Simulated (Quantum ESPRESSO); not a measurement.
Output of a Quantum ESPRESSO run (abridged):

```
     file C.pbe-n-kjpaw_psl.1.0.0.UPF: wavefunction(s)  2S 2P renormalized
     Message from routine setup:
     using ibrav=0 with symmetry is DISCOURAGED, use correct ibrav instead
     G-vector sticks info
     --------------------
     sticks:   dense  smooth     PW     G-vecs:    dense   smooth      PW
     Sum         421     211     73                11429     3995     785

     bravais-lattice index     =            0
     lattice parameter (alat)  =       4.1227  a.u.
     unit-cell volume          =      98.5257 (a.u.)^3
     number of atoms/cell      =            2
     number of atomic types    =            1
     number of electrons       =         8.00
     number of Kohn-Sham states=            8
     kinetic-energy cutoff     =      45.0000  Ry
     charge density cutoff     =     360.0000  Ry
     scf convergence threshold =      1.0E-08
     mixing beta               =       0.5000
     number of iterations used =            8  plain     mixing
     Exchange-correlation= SLA  PW   PBX  PBC
                           (   1   4   3   4   0   0   0)

     crystal axes: (cart. coord. in units of alat)
               a(1) = (   1.000000   0.000000   0.000000 )
               a(2) = (  -0.500000   0.866025   0.000000 )
               a(3) = (   0.000000   0.000000   1.623593 )

     reciprocal axes: (cart. coord. in units 2 pi/alat)
               b(1) = (  1.000000  0.577350 -0.000000 )
               b(2) = (  0.000000  1.154701  0.000000 )
               b(3) = (  0.000000 -0.000000  0.615918 )

     ./C.pbe-n-kjpaw_psl.1.0.0.UPF
     Pseudo is Projector augmented-wave + core cor, Zval =  4.0
     Shape of augmentation charge: PSQ
     Using radial grid of 1073 points,  4 beta functions with:
     Q(r) pseudized with 0 coefficients

     atomic species   valence    mass     pseudopotential
     C                 4.00    12.01100     C ( 1.00)

      2 Sym. Ops., with inversion, found

   Cartesian axes

     site n.     atom                  positions (alat units)
         1        C      tau(   1) = (  -0.0284713   0.5587049   0.4074050  )
         2        C      tau(   2) = (   0.5284716   0.3073203   1.2161884  )

     number of k points=   788  Gaussian smearing, width (Ry)=  0.0037

     Number of k-points >= 100: set verbosity='high' to print them.

     Dense  grid:    11429 G-vectors     FFT dimensions: (  25,  25,  45)

     Smooth grid:     3995 G-vectors     FFT dimensions: (  18,  18,  30)

     Initial potential from superposition of free atoms

     starting charge       7.9999, renormalised to       8.0000

     Self-consistent Calculation

     iteration #  1     ecut=    45.00 Ry     beta= 0.50
     Davidson diagonalization with overlap
     ethr =  1.00E-02,  avg # of iterations =  2.0

     Threshold (ethr) on eigenvalues was too large:
     Diagonalizing with lowered threshold

     Davidson diagonalization with overlap
     ethr =  2.21E-05,  avg # of iterations =  2.0

     total energy              =     -36.22781341 Ry
     estimated scf accuracy    <       0.00172525 Ry

     iteration #  2     ecut=    45.00 Ry     beta= 0.50
     Davidson diagonalization with overlap
     ethr =  2.16E-05,  avg # of iterations =  1.0

     total energy              =     -36.22785808 Ry
     estimated scf accuracy    <       0.00033125 Ry

     iteration #  3     ecut=    45.00 Ry     beta= 0.50
     Davidson diagonalization with overlap
     ethr =  4.14E-06,  avg # of iterations =  1.4

     total energy              =     -36.22788654 Ry
     estimated scf accuracy    <       0.00000741 Ry

     iteration #  4     ecut=    45.00 Ry     beta= 0.50
     Davidson diagonalization with overlap
     ethr =  9.26E-08,  avg # of iterations =  1.9

     total energy              =     -36.22788742 Ry
     estimated scf accuracy    <       0.00000044 Ry

     iteration #  5     ecut=    45.00 Ry     beta= 0.50
     Davidson diagonalization with overlap
     ethr =  5.55E-09,  avg # of iterations =  1.0

     total energy              =     -36.22788747 Ry
     estimated scf accuracy    <       0.00000002 Ry

     iteration #  6     ecut=    45.00 Ry     beta= 0.50
     Davidson diagonalization with overlap
     ethr =  2.03E-10,  avg # of iterations =  2.0

     End of self-consistent calculation

     Number of k-points >= 100: set verbosity='high' to print the bands.

     the Fermi energy is    10.2606 ev

!    total energy              =     -36.22788748 Ry
     estimated scf accuracy    <          1.1E-09 Ry
     smearing contrib. (-TS)   =      -0.00007545 Ry
     internal energy E=F+TS    =     -36.22781203 Ry

     The total energy is F=E-TS. E is the sum of the following terms:
     one-electron contribution =       9.17645232 Ry
     hartree contribution      =       0.80095093 Ry
     xc contribution           =      -8.60416183 Ry
     ewald contribution        =     -25.20255027 Ry
     one-center paw contrib.   =     -12.39850318 Ry

     convergence has been achieved in   6 iterations

     Forces acting on atoms (cartesian axes, Ry/au):

     atom    1 type  1   force =    -0.03305848   -0.01986110    0.00241507
     atom    2 type  1   force =     0.03305848    0.01986110   -0.00241507

     Total force =     0.054647     Total SCF correction =     0.000032

          total   stress  (Ry/bohr**3)                   (kbar)     P=      -76.31
  -0.00072399  -0.00009642   0.00000782         -106.50      -14.18        1.15
  -0.00009642  -0.00060538   0.00000414          -14.18      -89.05        0.61
   0.00000782   0.00000414  -0.00022684            1.15        0.61      -33.37

   JOB DONE.
```

Question: What input produced this log?

Answer: Other spellings and defaults could give the same log, and not every line can be read from it. The input that was run (DFT, PBE, plane waves, SSSP 1.1.2 efficiency (PBE) pseudopotentials):

```fortran
&CONTROL
 calculation = 'scf'
 prefix = 'scf'
 outdir = './work'
 pseudo_dir = './'
 tprnfor = .true.
 tstress = .true.
/
&SYSTEM
 ibrav = 0
 nat = 2
 ntyp = 1
 ecutwfc = 45
 ecutrho = 360
 occupations = 'smearing'
 smearing = 'gaussian'
 degauss = 0.0036749
/
&ELECTRONS
 conv_thr = 1e-8
 mixing_beta = 0.5
/
ATOMIC_SPECIES
C     12.0110  C.pbe-n-kjpaw_psl.1.0.0.UPF
CELL_PARAMETERS {angstrom}
   2.18163300     0.00000000     0.00000000
  -1.09081600     1.88934900     0.00000000
   0.00000000     0.00000000     3.54208500
ATOMIC_POSITIONS {alat}
C    -0.02847135    0.55870485    0.40740505
C     0.52847158    0.30732027    1.21618838
K_POINTS {automatic}
14 14 8  0 0 0
```

The starting cell was generated: these elements placed on a structure prototype, without a prior relaxation; it need not be a known phase or ordering of this composition. Its atoms were displaced at random from the sites of space group no. 194. With a pressure of about -8 GPa the cell is away from its equilibrium volume at this level.
